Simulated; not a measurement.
TiTe2, alloy series

Start from TiTe2 in the CdI2 type structure (space group P-3m1, No. 164; a = 3.697 Å, c = 6.384 Å; layered, stacked along the Cartesian z axis).

The other end (x = 1) is TiSb2 in the CdI2 type structure (space group P-3m1, No. 164; a hypothetical phase, not in the database extracts checked; layered, stacked along the Cartesian z axis): 21.87 Å³/atom, gap zero; this end may not be an ambient phase.

Sb replaces a fraction x of Te; each row is one arrangement (x, atoms in the cell, starting space group or random), fully relaxed.

Method: PBE-D3(BJ), no SOC.

Notes on the quantities. mixing energy: to 0.01 eV only: unlike meshes or grids; against an end that may be hypothetical.

| case | mixing energy | shortest interatomic distance |
|---|---|---|
| base | – | 2.748 Å |
| x(Sb) = 0.25, 6 atoms, Cm | +0.03 eV/atom | 2.732 Å |
| x(Sb) = 0.5, 6 atoms, P2_1/m | +0.03 eV/atom | 2.709 Å |
| x(Sb) = 0.5, 6 atoms, P-3m1 | +0.04 eV/atom | 2.735 Å |
| x(Sb) = 0.75, 6 atoms, Pm | +0.03 eV/atom | 2.696 Å |

These are small ordered cells, not random alloys; other orderings at the same x differ. Stability against distortions was not tested. The final runs are not spin-polarised. An odd electron count without spin: Ti2SbTe3 and Ti2Sb3Te. TiSb2, TiSbTe and Ti2Sb3Te have a high density of states at the Fermi level and may be magnetic at this level.
